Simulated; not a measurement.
A structure of rock-salt TiN (1 1 1) on wurtzite AlN (0 0 1) (film strained to the substrate, started from cuts of the bulks and a machine-learned relaxation) off equilibrium:

```yaml
crystal:
  lattice:
    - [3.13025, 0.00000, 0.01239]
    - [1.56513, 2.71088, 0.00843]
    - [-1.46351, -0.88266, 25.03910]
  atoms:
    - { symbol: Al, position: [0.27789, 0.30349, 0.06035] }
    - { symbol: Al, position: [0.64733, 0.66854, 0.16121] }
    - { symbol: N, position: [0.30663, 0.32717, 0.13613] }
    - { symbol: N, position: [0.60371, 0.62934, 0.03607] }
    - { symbol: Al, position: [0.34146, 0.36446, 0.26116] }
    - { symbol: Al, position: [0.70298, 0.73032, 0.36098] }
    - { symbol: N, position: [0.36284, 0.38916, 0.33675] }
    - { symbol: N, position: [0.66800, 0.69008, 0.23654] }
    - { symbol: Al, position: [0.39887, 0.43273, 0.46082] }
    - { symbol: Al, position: [0.75116, 0.79529, 0.56093] }
    - { symbol: N, position: [0.41213, 0.45438, 0.53677] }
    - { symbol: N, position: [0.72553, 0.75829, 0.43689] }
    - { symbol: N, position: [0.74592, 0.80587, 0.63629] }
    - { symbol: N, position: [0.09860, 0.16366, 0.72573] }
    - { symbol: N, position: [0.46074, 0.52719, 0.81878] }
    - { symbol: N, position: [0.82929, 0.89410, 0.91382] }
    - { symbol: Ti, position: [0.41880, 0.48146, 0.67390] }
    - { symbol: Ti, position: [0.77528, 0.84259, 0.76954] }
    - { symbol: Ti, position: [0.14208, 0.20838, 0.86234] }
    - { symbol: Ti, position: [0.51697, 0.57539, 0.95165] }
```

These are PBE (plane waves to 420 eV, PAW) values and carry that method's errors. No spin–orbit coupling; the runs are not spin-polarised. Its k-point mesh 11×11×1, Fermi–Dirac width 0.05 eV.

Question: What forces act on the atoms (eV/Å, in the order given), and what is the pressure?

Answer: 
| atom | Fx | Fy | Fz |
|---|---|---|---|
| Al1 | -0.082 | -0.037 | -0.390 |
| Al2 | -0.034 | -0.012 | -0.555 |
| N3 | -0.028 | 0.001 | 0.401 |
| N4 | -0.145 | -0.078 | -0.565 |
| Al5 | 0.011 | 0.011 | -0.267 |
| Al6 | 0.010 | 0.014 | -0.021 |
| N7 | 0.006 | 0.006 | 0.123 |
| N8 | 0.002 | 0.008 | 0.345 |
| Al9 | -0.068 | -0.025 | 0.090 |
| Al10 | -0.048 | -0.028 | -0.091 |
| N11 | -0.026 | -0.009 | -0.018 |
| N12 | -0.026 | -0.016 | -0.083 |
| N13 | 0.033 | 0.000 | -0.186 |
| N14 | 0.032 | 0.010 | -0.871 |
| N15 | 0.048 | 0.003 | -0.713 |
| N16 | 0.133 | 0.025 | 0.096 |
| Ti17 | 0.027 | 0.015 | 0.026 |
| Ti18 | 0.127 | 0.052 | 1.226 |
| Ti19 | 0.020 | 0.015 | 0.340 |
| Ti20 | 0.006 | 0.048 | 1.114 |

Pressure: -2.57 GPa.
